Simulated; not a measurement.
Step by step: energy of one form of AlAs over another

We look at the energy of one form of AlAs over another. The value is E(A) − E(B), in meV per atom.

A: AlAs (wurtzite, P6₃mc), 4 atoms in the cell; this is a cell whose start was taken from, or built on, an entry of a structure database, and that this text hasn't matched to a measured one.
```
CELL_PARAMETERS angstrom
      4.04140     0.00000     0.00000
     -2.02070     3.49996     0.00000
      0.00000     0.00000     6.64142
ATOMIC_POSITIONS crystal
  Al 0.33333 0.66667 0.00070
  Al 0.66667 0.33333 0.50070
  As 0.33333 0.66667 0.37530
  As 0.66667 0.33333 0.87530
```

B: AlAs (zinc blende, F-43m), 2 atoms in the cell. Conventional cell: a = b = c = 5.728 Å, α = β = γ = 90.00°.

Setting: static, neutral cells (PAW) whose structures rest at the PBE level. The program runs with its PAW set soft_1. A dispersion term (D3(BJ), or D4 for r2SCAN) was computed beside these levels and is taken off wherever the name lacks it.

Total energies of the cells in eV, at zero smearing width. They compare only within one column; the weights balance every element.

```tsv
cell	atoms	weight	PBE
A: AlAs (wurtzite)	4	+1	-10789.22624
B: AlAs (zinc blende)	2	−2	-5394.62414
```

PBE: (-10789.22624) − 2 × (-5394.62414) = 0.022 eV; dividing by 4 atoms gives 6 meV/atom.

What follows from the PBE value: Against the thermal energy at 300 K, k_BT = 25.9 meV, the difference of 5.5 meV per atom is 0.21 k_BT. To turn the order at 1000 K, where k_BT = 86.2 meV, the higher one would need 0.064 k_B per atom more entropy.
